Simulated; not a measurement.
# Effect of pressure −1 GPa on Co

Take Co in the hcp (Mg type) structure (space group P6_3/mmc, No. 194; a = 2.457 Å, c = 3.969 Å; ferromagnetic) as the base.

Now apply this change: a negative pressure, −1 GPa.

The values are results of DFT with PBEsol, PAW potentials and a 420 eV plane-wave cutoff, no SOC, not measurements. Γ-centred 22×22×12 mesh, Fermi–Dirac width 0.05 eV.

```csv
quantity,base,changed,shift
volume per atom,10.38 Å³,10.42 Å³,+0.04 Å³
density,9.43 g/cm³,9.39 g/cm³,-0.04 g/cm³
lattice parameter a,2.457 Å,2.461 Å,+0.0033 Å
c/a ratio,1.615,1.615,0.000
shortest interatomic distance,2.439 Å,2.443 Å,+0.0033 Å
band gap,zero,zero,–
magnetic state,ferromagnetic,ferromagnetic,–
largest site moment,1.64 μB,1.65 μB,+0.003 μB
```

The magnetic state is the one reached from the starting moments; the real material's order can differ, and small cells can't hold many antiferromagnetic ones. Load acts through the strain it causes; cell and atoms are relaxed under it. Stability against distortions was not tested. The base started in P-3m1 and relaxed to P6_3/mmc at this level.
